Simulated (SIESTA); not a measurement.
Worked example: self-consistent single point of a (001) slab of Be (cut from a parent of space group no. 194; 6 atoms in the cell) in SIESTA.

Method of the run: SIESTA with GGA PBE, numerical atomic orbitals DZP, PseudoDojo PBE standard norm-conserving potentials (rewritten from UPF to PSML).

```
CELL_PARAMETERS angstrom
      2.27855     0.00000     0.00000
     -1.13928     1.97328     0.00000
      0.00000     0.00000    22.90520
ATOMIC_POSITIONS crystal
  Be 0.66667 0.33333 0.30561
  Be 0.33333 0.66667 0.38336
  Be 0.66667 0.33333 0.46112
  Be 0.33333 0.66667 0.53888
  Be 0.66667 0.33333 0.61664
  Be 0.33333 0.66667 0.69439
```

Reference input (self-consistent single point, DFT, GGA PBE, numerical atomic orbitals DZP, PseudoDojo PBE standard norm-conserving potentials (rewritten from UPF to PSML)): XC.functional = GGA; XC.authors = PBE; potentials = PseudoDojo PBE standard; PAO.BasisSize = DZP; PAO.EnergyShift = 0.005 Ry; MeshCutoff = 350 Ry; kgrid.MonkhorstPack = 15 15 1; OccupationFunction = FD; ElectronicTemperature = 100 meV; PAO.Polarization.NonPerturbative = true; MaxSCFIterations = 150; SCF.Mixer.Method = Pulay. This run's input differs from it in these lines:

```diff
@@ -32,4 +32,4 @@
 %block kgrid.MonkhorstPack
-   15   0   0  0.0
-    0  15   0  0.0
+   14   0   0  0.0
+    0  14   0  0.0
     0   0   1  0.0
```

Output, abridged:

```
        iscf     Eharris(eV)        E_KS(eV)     FreeEng(eV)     dDmax    Ef(eV) dHmax(eV)
   scf:    1    -2126.787783    -2256.424983    -2256.454754  6.467930-14.254434 43.230242
   scf:    2    -2261.249533    -2272.267850    -2272.297709  2.659850-12.705803 10.469459
   scf:    3    -2275.005771    -2274.464448    -2274.503837  0.295056-12.616455  5.615536
   scf:    4    -2274.485821    -2274.775671    -2274.818127  1.565611-11.467799  5.888905
   scf:    5    -2270.861373    -2273.866054    -2273.902396  0.979922-10.570499 10.634133
   [... 7 lines left out ...]
   scf:   13    -2275.040399    -2275.040405    -2275.079132  0.002715-10.648989  0.038403
   scf:   14    -2275.040375    -2275.040394    -2275.079145  0.002137-10.651237  0.004639
   scf:   15    -2275.040387    -2275.040391    -2275.079145  0.000258-10.651384  0.000120
   scf:   16    -2275.040391    -2275.040391    -2275.079145  0.000004-10.651382  0.000060
SCF Convergence by DM+H criterion
max |DM_out - DM_in|         :     0.0000038158
max |H_out - H_in|      (eV) :     0.0000601015
SCF cycle converged after 16 iterations

Using DM_out to compute the final energy and forces

siesta: E_KS(eV) =            -2275.0404

siesta: E_KS - E_eggbox =     -2275.0404

siesta: Atomic forces (eV/Ang):
     1    0.000032   -0.000018   -0.276308
     2   -0.000064    0.000037    0.117425
     3    0.000062   -0.000035   -0.042456
     4   -0.000062    0.000035    0.042455
     5    0.000064   -0.000037   -0.117422
     6   -0.000032    0.000018    0.276305
   Tot    0.000000   -0.000000   -0.000000
   Max    0.276308
   Res    0.101070    sqrt( Sum f_i^2 / 3N )
   Max    0.276308    constrained

   [... lines left out ...]
siesta: FreeEng =     -2275.079145
   [... lines left out ...]

siesta: Cell volume =        102.986844 Ang**3

siesta: Pressure (static):
siesta:                Solid            Molecule  Units
siesta:          -0.00007940         -0.00014669  Ry/Bohr**3
siesta:          -0.00728977         -0.01346857  eV/Ang**3
siesta:         -11.67949634        -21.57902702  kBar

siesta: Electric dipole (a.u.)  =    0.000000    0.000000    0.000000
siesta: Electric dipole (Debye) =    0.000000    0.000000    0.000001
```

The run converged in 16 iterations. Against the reference run the free energy hardly moves (within 1 meV/atom) and the largest force goes from 0.230 to 0.276 eV/Å.

The starting cell has typed, rounded lattice constants, without a prior relaxation at this level. The slab is cut from that crystal, and its faces are unrelaxed. Its lattice was rescaled by up to half a per cent. Values carry the incompleteness of an atom-centred basis.

Cost on one core of a shared machine: roughly 50 s.
